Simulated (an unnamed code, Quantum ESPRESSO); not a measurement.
An unnamed-code input for a self-consistent single point of LiCuO2 (P3m1, 4 atoms in the cell) (DFT, PBEsol, plane waves, PAW files made with PBE):

Unnamed-code input:
```yaml
crystal:
  lattice:
    - [2.851781, 0.000000, 0.000000]
    - [-1.425891, 2.469716, 0.000000]
    - [0.000000, 0.000000, 4.890365]
  atoms:
    - { symbol: Li, position: [0.000000, 0.000000, 0.596480] }
    - { symbol: Cu, position: [0.333333, 0.666667, 0.027460], spin: 1.0 }
    - { symbol: O, position: [0.666667, 0.333333, 0.799760] }
    - { symbol: O, position: [0.000000, 0.000000, 0.225300] }
basis:
  ecutwfc: 30.9 Ry
kpoints:
  mp_grid: { grid: [10, 10, 6] }
hamiltonian:
  xc: pbesol
  pseudopotentials: { paw: { folder: ./paw }, kind: paw }
magnetization:
  spin_polarized: true
scf:
  occupations: { method: gaussian, width: 0.0037 Ry }
output:
  forces: true
  eigenvalues: true
  stress: true
```

**Question.** Write the same calculation as an input for Quantum ESPRESSO.

**Answer.** One input that does it (others would too):

```fortran
&CONTROL
 calculation = 'scf'
 prefix = 'scf'
 outdir = './work'
 pseudo_dir = './'
 tprnfor = .true.
 tstress = .true.
/
&SYSTEM
 ibrav = 4
 A = 2.8517816974
 C = 4.8903650000
 nat = 4
 ntyp = 3
 ecutwfc = 50
 ecutrho = 400
 occupations = 'smearing'
 smearing = 'gaussian'
 degauss = 0.0036749
 nspin = 2
 starting_magnetization(2) = 0.053
/
&ELECTRONS
 conv_thr = 1.0d-10
 mixing_beta = 0.4
/
ATOMIC_SPECIES
Li     6.9400  li_pbesol_v1.4.uspp.F.UPF
Cu    63.5460  cu_pbesol_v1.2.uspp.F.UPF
O     15.9990  o_pbesol_v1.2.uspp.F.UPF
ATOMIC_POSITIONS {crystal}
Li    0.0000000000    0.0000000000    0.5964800000
Cu    0.3333333333    0.6666666667    0.0274600000
O     0.6666666667    0.3333333333    0.7997600000
O     0.0000000000    0.0000000000    0.2253000000
K_POINTS {automatic}
10 10 6  0 0 0
```

Basis settings and potentials, where a program has them, do not carry over. This input uses DFT, PBEsol, plane waves, GBRV 1.5 ultrasoft (PBESOL) pseudopotentials. The width in Ry is rounded to four decimals.

The starting cell comes from a database of computed structures (which also holds hypothetical and non-ambient phases and stackings), without a prior relaxation at this level. Its lattice was rescaled by a random factor within 2.5 % of one. For this run, on top of that: lattice scaled by 0.98.
